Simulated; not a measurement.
zinc-blende BAs: the defect S_As

Computed with PBE, PAW (plane waves to 420 eV). A 2×2×2 supercell of 64 sites was used; the energies come from a 2×2×2 shifted sampling of its zone. Site at the start: the As site. Energies of charged states are corrected for periodic images (point charge plus alignment at distant sites). Dielectric constants: PBE linear response of the host. Host gap at this level: 1.20 eV. Finite-size and sampling errors can reach tenths of an eV here. PBE underestimates the host's gap, which shifts levels and can delocalise carriers. Spin–orbit coupling is left out. Each state is the lowest found from its start.

```json
[
 {"charge": "+1", "moment (μB)": "not spin-polarised", "largest move off a lattice site (Å)": "0.05", "image correction with alignment (eV)": "0.09"},
 {"charge": "0*", "moment (μB)": "0.9", "largest move off a lattice site (Å)": "0.02", "image correction with alignment (eV)": "–"},
 {"charge": "−1*", "moment (μB)": "not spin-polarised", "largest move off a lattice site (Å)": "0.01", "image correction with alignment (eV)": "–"}
]
```

* At this level the carrier isn't localised at the defect: at charge 0 electrons occupy the conduction band; at charge −1 electrons occupy the conduction band. Such a state is shallow or no state of the defect, and this cell gives it no level.

No other site or start that was run ended lower by more than 0.1 eV.

Flagged in the runs: a doubtful potential alignment.
